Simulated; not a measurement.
Defect calculation: O_As+V_B in zinc-blende BAs

Computed with PBE, PAW (plane waves to 420 eV). A supercell of 64 sites (2×2×2 repeats of a cell of 8 atoms) was used; the energies come from a 2×2×2 shifted sampling of its zone. Sites at the start: the As site; B 2.08 Å away. Charged cells carry a point-charge image correction with potential alignment at far atoms. Dielectric constants: PBE linear response of the host. Host gap at this level: 1.20 eV. Finite-size and sampling errors can reach tenths of an eV here. The semilocal functional narrows the gap, so deep levels can fall outside it. Spin–orbit coupling is left out. Each state is the lowest found from its start.

The name describes the start; the neighbours show where the atoms ended.

Charges with a result: 0, −1, −2. Others weren't obtained, and one of them could lie lower, also by skipping a charge.

```
charge         moment (μB)  largest move off a lattice site (Å)  neighbours of the last O atom of the defect at the end (Å)  image correction with alignment (eV)  above the lowest spin state (eV)
------  ------------------  -----------------------------------  ----------------------------------------------------------  ------------------------------------  --------------------------------
0†              fractional                                 0.46           B 1.66, B 1.66, B 1.66, As 3.03, As 3.03, As 3.03                                  0.00                              0.00
0†      not spin-polarised                                 0.46           B 1.66, B 1.66, B 1.66, As 3.03, As 3.03, As 3.03                                  0.00                              0.01
−1†                    1.0                                 0.46           B 1.66, B 1.66, B 1.66, As 3.03, As 3.03, As 3.03                                  0.57                              0.00
−2      not spin-polarised                                 0.46           B 1.66, B 1.66, B 1.66, As 3.03, As 3.03, As 3.03                                  1.46                              0.00
−2                     0.0                                 0.46           B 1.66, B 1.66, B 1.66, As 3.03, As 3.03, As 3.03                                  1.46                              0.00
```

† Not settled in this cell, so no level is given: charge 0: fractional moment, a level filled in part; charge −1: a level filled in part.

Starting moments that weren't kept: charge 0 began with 2 μB and ended with 0.5; charge −2 began with 2 μB and ended with 0.0.

Flagged in the runs: a strain field that reaches the edge of the cell.

All states together cost around 2.8 core-hours (rough).
